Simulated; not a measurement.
Start from ZnSe in the zinc blende structure (space group F-43m, No. 216; a = 5.665 Å).

Level of theory: r2SCAN/PAW, without spin-orbit coupling.

One change was made to it. Results:

```json
[
 {"quantity": "Fermi level relative to the doped band's edge (positive inside the band; to 0.05 eV)", "base": "–", "after": "+0.70 eV"},
 {"quantity": "valley order (the lowest conduction-band minima on the path, energy above the VBM, named in the base's zone)", "base": "Γ 1.87 eV; L along ⟨111⟩ 3.05 eV; X along ⟨100⟩ 3.34 eV", "after": "Γ 2.13 eV; L along ⟨111⟩ 3.33 eV; X along ⟨100⟩ 3.78 eV"}
]
```

**Question.** Which of these changes matches the shifts?
A) electrons 5.0×10^21 cm⁻³
B) holes 1.0×10^22 cm⁻³
C) electrons 1.0×10^22 cm⁻³
D) electrons 1.0×10^21 cm⁻³
E) holes 1.0×10^21 cm⁻³

**Answer.** B, holes 1.0×10^22 cm⁻³. For comparison, the Fermi level from band edge in the other runs: electrons 1.0×10^21 cm⁻³ gives +1.25 eV; electrons 5.0×10^21 cm⁻³ gives +1.70 eV; holes 1.0×10^21 cm⁻³ gives +0.20 eV; electrons 1.0×10^22 cm⁻³ gives +2.00 eV.

Carriers are added with a uniform compensating background; total energy and stress of such cells depend on the potential's zero and are not compared. Relaxations can't break the symmetry they start with, and stability was not tested.
